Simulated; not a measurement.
## Sr–O bond length (Å) in related cells

A. SrO (rock salt, Fm-3m)
B. SrTiO3 (cubic perovskite, Pm-3m)

Plane-wave PAW calculations with the program, its PAW set soft_1. Each column's cells are at rest at that level. No structure search was made; lower ones may exist. Atoms count as bonded under 1.18 times the sum of their covalent radii (1.35 for H and a metal); two metal atoms count in their first shell alone, and not where both have two or more other neighbours. Mean, with the range where bonds differ.

```tsv
system	PBE	r2SCAN (own geometry)
A	2.598	2.580
B	2.784	2.763
```

With PBE the value of B exceeds that of A by 0.186 Å. With r2SCAN (own geometry) the value of B exceeds that of A by 0.183 Å.
